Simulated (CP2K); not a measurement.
Input and output of a self-consistent single point for HfO2 (P4_2/nmc, 6 atoms in the cell) (CP2K).

Computed with PBE, GPW, DZVP-MOLOPT-SR-GTH basis, GTH-PBE potentials (GTH_POTENTIALS) (CP2K).

The change in words: lattice scaled by 0.98. Reference geometry:
```xyz
6
Lattice="3.6107 0.0000 0.0000 0.0000 3.6107 0.0000 0.0000 0.0000 5.2484" Properties=species:S:1:pos:R:3 pbc="T T T"
Hf     1.8053     1.8053     2.6242
Hf     0.0000     0.0000     0.0000
O      0.0000     1.8053     3.6592
O      0.0000     1.8053     1.0350
O      1.8053     0.0000     4.2134
O      1.8053     0.0000     1.5892
```

Reference input (self-consistent single point, DFT PBE, GPW, DZVP-MOLOPT-SR-GTH basis, GTH-PBE potentials (GTH_POTENTIALS)): CUTOFF = 500 Ry; REL_CUTOFF = 50 Ry; SMEAR/METHOD = FERMI_DIRAC; ELECTRONIC_TEMPERATURE = 580.23 K; KPOINTS/SCHEME = MONKHORST-PACK 5 5 3; XC_FUNCTIONAL = PBE; Hf/BASIS_SET = DZVP-MOLOPT-SR-GTH; Hf/POTENTIAL = GTH-PBE-q12; O/BASIS_SET = DZVP-MOLOPT-SR-GTH; O/POTENTIAL = GTH-PBE-q6; METHOD = GPW; EPS_DEFAULT = 1e-10. This run's input differs from it in these lines:

```diff
@@ -62,5 +62,5 @@
     &CELL
-      A 3.61067900 0.00000000 0.00000000
-      B 0.00000000 3.61067900 0.00000000
-      C 0.00000000 0.00000000 5.24840400
+      A 3.53846500 0.00000000 0.00000000
+      B 0.00000000 3.53846500 0.00000000
+      C 0.00000000 0.00000000 5.14343600
       PERIODIC XYZ
@@ -68,8 +68,8 @@
     &COORD
-      Hf       1.80533950     1.80533950     2.62420200
+      Hf       1.76923250     1.76923250     2.57171800
       Hf       0.00000000     0.00000000     0.00000000
-      O        0.00000000     1.80533950     3.65923975
-      O        0.00000000     1.80533950     1.03503775
-      O        1.80533950     0.00000000     4.21336625
-      O        1.80533950     0.00000000     1.58916425
+      O        0.00000000     1.76923250     3.58605501
+      O        0.00000000     1.76923250     1.01433701
+      O        1.76923250     0.00000000     4.12909899
+      O        1.76923250     0.00000000     1.55738099
     &END COORD
```

Output (repeated stretches shortened):

```
 SCF WAVEFUNCTION OPTIMIZATION

  Step     Update method      Time    Convergence         Total energy    Change
     1 NoMix/Diag. 0.30E+00      -     2.11443173      -163.4414163977 -1.63E+02
     2 Broy./Diag. 0.30E+00      -     0.28783194      -157.3470088553  6.09E+00
     3 Broy./Diag. 0.30E+00      -     0.09080343      -162.8372938344 -5.49E+00
     4 Broy./Diag. 0.30E+00      -     0.02503113      -163.4189665143 -5.82E-01
     5 Broy./Diag. 0.30E+00      -     0.01731852      -162.8317774457  5.87E-01
     6 Broy./Diag. 0.30E+00      -     0.00629235      -163.1300188587 -2.98E-01
   [... 4 lines left out ...]
    11 Broy./Diag. 0.30E+00      -     0.00000519      -163.1279315566  7.76E-05
    12 Broy./Diag. 0.30E+00      -     0.00000197      -163.1279679815 -3.64E-05
    13 Broy./Diag. 0.30E+00      -     0.00000023      -163.1279676123  3.69E-07
    14 Broy./Diag. 0.30E+00      -     0.00000004      -163.1279680668 -4.54E-07
  *** SCF run converged in    14 steps ***

  Overlap energy of the core charge distribution:               0.00000004263030
  Self energy of the core charge distribution:               -311.18214979970423
  Core Hamiltonian energy:                                     78.89053564606768
  Hartree energy:                                              95.71245876881640
  Exchange-correlation energy:                                -26.54881272459573
  Electronic entropic energy:                                  -0.00000000000001
  Fermi energy:                                                 0.43866871079659

  Total energy:                                              -163.12796806678557
  Total energy (extrapolated to T->0):                       -163.12796806678557

   [... lines left out ...]

 STRESS| Analytical stress tensor [bar]
 STRESS|                        x                   y                   z
 STRESS|      x        7.01449926062E+04   1.72519173939E-03   1.97211650341E-03
 STRESS|      y        1.72519173939E-03   7.01449944982E+04   2.06572717584E-03
 STRESS|      z        1.97211650341E-03   2.06572717584E-03   6.19888960218E+04
 STRESS| 1/3 Trace                                             6.74262943754E+04
```

The run converged in 14 iterations. Against the reference run the free energy goes down by 5.2 meV/atom, the pressure goes from -7.98 to 6.74 GPa, the largest force goes from 0.327 to 0.017 eV/Å and the gap on the mesh goes from 4.610 to 4.834 eV.

The starting cell comes from a database of computed structures (which also holds hypothetical and non-ambient phases and stackings), without a prior relaxation at this level. Its lattice was rescaled by a random factor within 2.5 % of one. For this run, on top of that: lattice scaled by 0.98. Spin-orbit coupling is off. Values carry the incompleteness of an atom-centred basis. With a pressure of about 7 GPa the cell is away from its equilibrium volume at this level.

Cost on one core of a shared machine: roughly 80 s.
